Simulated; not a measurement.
# Ti on the (111) surface of silicon (2x2 Si adatom at T4; a constructed slab, bottom: 4 H on 4 bottom sites), one in a cell of 52 Å², started at the site 'over Si at depth 1.3 Å'

Computed with PBE (plane waves to 420 eV, PAW).

Slab: 38 atoms, 12.9 Å thick at the start with caps and adatoms under the adsorbate (thin: gaps and levels are the slab's own); k 3x3x1, smearing 0.01 eV, dipole-corrected; 20 atoms held, the rest relaxed; held to the start's symmetry, so lower structures may exist; spin-polarised, ending with about 2.0 μB a cell; orders that need a larger cell were not tried, no spin-orbit, no U, no dispersion correction. At the end it is bonded to 2 Si. In PBE this state lies 2.11 eV over the lowest of the starts that converged ('bridge Si-Si (span 4.5 Å)', where the adsorbate ended below the top plane of the host).

```json
{
  "energy of the end state, in which the adsorbate broke or entered a bond of the host, against an atom of hcp Ti": "2.35 eV",
  "gap of the slab on its k-mesh": "0.17 eV",
  "highest filled level below the top vacuum level": "3.40 eV",
  "change of the step from the bottom to the top vacuum level, against the clean slab": "-1.27 eV",
  "energy released by relaxation": "0.98 eV",
  "height of the binding atom over the mean of the host atoms within 0.3 Å of the top one": "0.727 Å",
  "magnetic moment of the cell": "2.00 μB",
  "largest move of a host atom": "1.05 Å",
  "caution": "the host itself rearranges in this cell, so the energy holds part of a reconstruction",
  "note": "in the relaxation the adsorbate left its starting site by 0.7 Å",
  "cost": "about 70 core-minutes (a rough figure)"
}
```

A negative adsorption energy means that the adsorbate is more stable on the surface than in its reference.
